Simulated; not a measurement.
Structures of equal composition on the (111) surface of silicon (Si plane on top): (√3x√3)R30° Si adatom at H3; (√3x√3)R30° Si adatom at T4. The slabs share one bottom face, and each structure is named by its start. These are constructed structures in small cells; real faces may alloy, dewet or reconstruct in larger ones, and not all known structures of the face are among them. Slabs of about 13 Å with all that they carry, Fermi-Dirac smearing of 0.025 eV. Bottom of the slabs: F caps. Relaxed from the named starts with such symmetry as they have, on meshes of like density; energies extrapolated to zero smearing; no spin-orbit coupling, no U. Spin-polarised runs, if any, are marked in brackets, and their order is one that fits the cell; the others ran without spin. Where a second, spin-polarised start was run, the lower counts.

Calculation: r2SCAN, at the PBE geometry (plane waves to 500 eV, PAW).

Task: Put the candidates in order of energy per 1x1 cell, lowest first, for r2SCAN, at the PBE geometry.

Result: (√3x√3)R30° Si adatom at T4 (0.000 eV [spin, 1.0 μB per √3x√3 cell]), (√3x√3)R30° Si adatom at H3 (0.251 eV [spin start, no net moment], no gap over 0.04 eV on the mesh)
